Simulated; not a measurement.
# Sr: thickness series

Take Sr in the fcc (Cu type) structure (space group Fm-3m, No. 225; a = 6.029 Å) as the base. Axes: x, y, z lie along the cube axes.

Free-standing slabs (1 atom(s) a layer) normal to [111] with 15 Å of vacuum; in-plane cell held at bulk.

Calculations: unnamed code, PBE, PAW, cutoff 420 eV, no spin-orbit coupling.

Candidates:
(a) 6 layers
(b) 2 layers
(c) 3 layers

For the base:

```
Item                              Value
-----------------------------  --------
Shortest interatomic distance  426.3 pm
```

Question: Order them by shortest interatomic distance, highest first.

Answer: (a) 6 layers (419.6 pm), (c) 3 layers (418.6 pm), (b) 2 layers (411.3 pm)

No phonon test of stability was made.
